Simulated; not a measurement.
Starting structure for OH on the 1x1 (110) surface of 3C silicon carbide (cut with top plane C + Si), one in a 2x2 cell, started at the site 'bridge C-Si (span 3.9 Å)'.

Host crystal: 3C silicon carbide, with a band gap (PBE, scalar-relativistic without spin-orbit coupling).

```yaml
crystal:
  lattice:
    - [6.19426, 0.00000, 0.00000]
    - [0.00000, 8.76000, 0.00000]
    - [0.00000, 0.00000, 27.00000]
  atoms:
    - { symbol: C, position: [0.00000, 0.36841, 0.35704] }
    - { symbol: C, position: [0.00000, 0.86841, 0.35704] }
    - { symbol: C, position: [0.50000, 0.36841, 0.35704] }
    - { symbol: C, position: [0.50000, 0.86841, 0.35704] }
    - { symbol: Si, position: [0.25000, 0.27125, 0.36602] }
    - { symbol: Si, position: [0.25000, 0.77125, 0.36602] }
    - { symbol: Si, position: [0.75000, 0.27125, 0.36602] }
    - { symbol: Si, position: [0.75000, 0.77125, 0.36602] }
    - { symbol: C, position: [0.25000, 0.11854, 0.41341] }
    - { symbol: C, position: [0.25000, 0.61854, 0.41341] }
    - { symbol: C, position: [0.75000, 0.11854, 0.41341] }
    - { symbol: C, position: [0.75000, 0.61854, 0.41341] }
    - { symbol: Si, position: [0.00000, 0.99658, 0.41191] }
    - { symbol: Si, position: [0.00000, 0.49658, 0.41191] }
    - { symbol: Si, position: [0.50000, 0.99658, 0.41191] }
    - { symbol: Si, position: [0.50000, 0.49658, 0.41191] }
    - { symbol: C, position: [0.00000, 0.37268, 0.47117] }
    - { symbol: C, position: [0.00000, 0.87268, 0.47117] }
    - { symbol: C, position: [0.50000, 0.37268, 0.47117] }
    - { symbol: C, position: [0.50000, 0.87268, 0.47117] }
    - { symbol: Si, position: [0.25000, 0.24764, 0.47189] }
    - { symbol: Si, position: [0.25000, 0.74764, 0.47189] }
    - { symbol: Si, position: [0.75000, 0.24764, 0.47189] }
    - { symbol: Si, position: [0.75000, 0.74764, 0.47189] }
    - { symbol: C, position: [0.25000, 0.12267, 0.52883] }
    - { symbol: C, position: [0.25000, 0.62267, 0.52883] }
    - { symbol: C, position: [0.75000, 0.12267, 0.52883] }
    - { symbol: C, position: [0.75000, 0.62267, 0.52883] }
    - { symbol: Si, position: [0.00000, 0.99762, 0.52811] }
    - { symbol: Si, position: [0.00000, 0.49762, 0.52811] }
    - { symbol: Si, position: [0.50000, 0.99762, 0.52811] }
    - { symbol: Si, position: [0.50000, 0.49762, 0.52811] }
    - { symbol: C, position: [0.00000, 0.36850, 0.58659] }
    - { symbol: C, position: [0.00000, 0.86850, 0.58659] }
    - { symbol: C, position: [0.50000, 0.36850, 0.58659] }
    - { symbol: C, position: [0.50000, 0.86850, 0.58659] }
    - { symbol: Si, position: [0.25000, 0.24654, 0.58809] }
    - { symbol: Si, position: [0.25000, 0.74654, 0.58809] }
    - { symbol: Si, position: [0.75000, 0.24654, 0.58809] }
    - { symbol: Si, position: [0.75000, 0.74654, 0.58809] }
    - { symbol: C, position: [0.25000, 0.11836, 0.64296] }
    - { symbol: C, position: [0.25000, 0.61836, 0.64296] }
    - { symbol: C, position: [0.75000, 0.11836, 0.64296] }
    - { symbol: C, position: [0.75000, 0.61836, 0.64296] }
    - { symbol: Si, position: [0.00000, 0.02120, 0.63398] }
    - { symbol: Si, position: [0.00000, 0.52120, 0.63398] }
    - { symbol: Si, position: [0.50000, 0.02120, 0.63398] }
    - { symbol: Si, position: [0.50000, 0.52120, 0.63398] }
    - { symbol: O, position: [0.12500, 0.31978, 0.67185] }
    - { symbol: H, position: [0.21379, 0.31978, 0.70148] }
```

The numbers are results of PBE (plane waves to 420 eV, PAW), not measurements.

Model: 50-atom slab, 7.7 Å thick at the start under the adsorbate (thin: gaps and levels are the slab's own), 3x3x1 mesh, Fermi-Dirac 0.01 eV, dipole correction, 24 atoms held, the rest relaxed; no symmetry held; spin-polarised, no spin-orbit, no U, no dispersion correction. Held atoms (counted from 1): 1, 2, 3, 4, 5, 6, 7, 8, 9, 10, 11, 12, 13, 14, 15, 16, 17, 18, 19, 20, 21, 22, 23, 24.

Which atoms move most when this structure relaxes, how far, and what energy is gained?

the energy falls by 2.75 eV. The run ends with a moment of 1.0 μB a cell. At the end it is bonded to Si. In PBE it is, or lies within 0.03 eV of, the lowest of the starts that converged. Moves over a fifth of the largest (Å, atoms counted from 1):

```csv
atom,Δx,Δy,Δz
O49,-0.80,0.70,0.70
H50,-0.88,-0.16,-0.16
Si46,0.04,-0.19,0.33
```

Path of the relaxation:

```
step  E − E_final (eV)
----  ----------------
1                2.752
4                0.916
6                0.455
9                0.166
12               0.122
15               0.046
18               0.004
22               0.000
```
